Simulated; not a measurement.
(ZnS)6/(ZnSe)6 zinc blende (001) superlattice on ZnS -1.0%, space group P-4m2.

```
CELL_PARAMETERS angstrom
      3.81080     0.00000     0.00000
      0.00000     3.81080     0.00000
      0.00000     0.00000    34.83628
ATOMIC_POSITIONS crystal
  Zn 0.00000 0.00000 0.00220
  S  0.50000 0.00000 0.04172
  Zn 0.50000 0.50000 0.08126
  S  0.00000 0.50000 0.12076
  Zn 0.00000 0.00000 0.16026
  S  0.50000 0.00000 0.19975
  Zn 0.50000 0.50000 0.23925
  S  0.00000 0.50000 0.27875
  Zn 0.00000 0.00000 0.31825
  S  0.50000 0.00000 0.35775
  Zn 0.50000 0.50000 0.39724
  S  0.00000 0.50000 0.43678
  Zn 0.00000 0.00000 0.47631
  Se 0.50000 0.00000 0.52016
  Zn 0.50000 0.50000 0.56393
  Se 0.00000 0.50000 0.60775
  Zn 0.00000 0.00000 0.65159
  Se 0.50000 0.00000 0.69542
  Zn 0.50000 0.50000 0.73925
  Se 0.00000 0.50000 0.78309
  Zn 0.00000 0.00000 0.82692
  Se 0.50000 0.00000 0.87075
  Zn 0.50000 0.50000 0.91458
  Se 0.00000 0.50000 0.95835
```

All values below come from PBE (plane waves to 420 eV, PAW). Scalar-relativistic, without spin–orbit coupling; PBE gaps are too small against experiment. Its k-point mesh 6×6×1, Fermi–Dirac width 0.01 eV.

Q: List the levels next to the gap at Γ of this cell's own (folded) zone, from the top of the valence band (the table ends after a fixed count of bands, which can cut a degenerate set).

A: 
```tsv
band	E − E_v (eV)
v4	-0.257
v3	-0.257
v2	0.000
v1	0.000
c1	1.314
c2	2.006
c3	2.024
c4	2.963
```
